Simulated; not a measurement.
Zinc-blende LiH (model structure), treated with PBE (PAW).

Run with plane-wave cutoff 500 eV, 12×12×12 k mesh, gaussian smearing 0.02 eV, scalar-relativistic PAW data made under PBE.

Cell (relaxed at this level):

```cif
data_HLi
_chemical_formula_sum 'Li1 H1'
_space_group_name_H-M_alt 'P 1'
_space_group_IT_number 1
_cell_length_a 3.03185
_cell_length_b 3.03185
_cell_length_c 3.03185
_cell_angle_alpha 60.000
_cell_angle_beta 60.000
_cell_angle_gamma 60.000
loop_
_space_group_symop_operation_xyz
  'x, y, z'
loop_
_atom_site_label
_atom_site_type_symbol
_atom_site_fract_x
_atom_site_fract_y
_atom_site_fract_z
_atom_site_occupancy
Li1 Li 0.00000 0.00000 0.00000 1
H1 H 0.25000 0.25000 0.25000 1
```

Problem. What does this level give for the band gap?

Solution. 
- band gap: 4.20 eV (on the SCF k mesh)

Note: the cell keeps the symmetry of its start, so it can be a saddle point.

Computing time: very roughly 11 core-seconds.

A model structure was made by putting elements into a prototype or built by hand; it is no filed structure, need not be a known phase, and can be a saddle point held by its symmetry.
